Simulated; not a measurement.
Cell and atoms of amorphous Ti33O66 on silicon (001): The first 64 atoms are the crystal; the cell repeats, so the film has two interfaces. The lateral cell is the crystal's; the film's thickness and make-up were set by hand, and it can trade atoms with the crystal's faces. Levels at the Fermi energy are partly filled.

The film was packed at random, melted and quenched on the CHGNet potential while the crystal's atoms were held, annealed with the faces free, and all was then relaxed with DFT. O atoms were pushed apart under 1.9 Å during the dynamics, to hinder bonds among them. The hot cell started wider than the set density and was brought back towards it in steps. It is the lowest in DFT energy of 8 quenches. It is a model cell: composition and starting density were chosen by hand. No dispersion term was used.

Method: PBE, scalar-relativistic without spin-orbit coupling (plane waves to 420 eV, PAW). Sampling: the zone centre alone; Fermi-Dirac width 0.01 eV; collinear spin, started from moments on atoms (at the end a net moment of 0.1 μB, with unpaired spins of both signs, a broken-symmetry state; no other order was tried). The crystal spans z = 0.1 to 9.7 Å (c = 21.8 Å).

The quench (nominally 300 K/ps over its main leg) was far faster than any real one, so the model tends to hold more defects than a real film. One small periodic cell is one sample of the glass; other quenches scatter about these values.

log10 of the states by slice (weights in the atoms' Voronoi cells, binned by the atoms' height, so slices without atoms are blank; states per eV and 1 Å slice, plus 0.01; Gaussian width 0.15 eV), x = z in Å, y = E - EF in eV:

```
|7770776777669799897965|
|7770776777669799797965|
|6770775677569798797965|
|6660665666569798797965|
|5660665566459788797954|
|6660665566458687686854|
|4440443344348677686743|
|4440433334348677676742|
|5550554455447677675743|
|4540443333336576554532|
|6760664465334344222343|
|6770775677544211012344|
|6780887787554211012354|
|7880887787554211023464|
|7870776777454211013354|
|6770666676543201012354|
|7880776776653312023465|
|7880887787664413134465|
|6770776776564536355465|
|6770776676666748677666|
|7770886777777859788776|
|7780886777777969688887|
```
Scale: ten equal steps from -2.000 (start of '0') to 1.359 (end of '9'), in the order '0123456789'; x runs from 0.496 to 21.3, y from -4.00 (bottom) to 1.25 (top).

The cell's highest filled and lowest empty level lie 0.1 eV apart, inside the crystal's spacing of 0.8 eV, so interface or film states lie in it; no band offsets are read from this model.
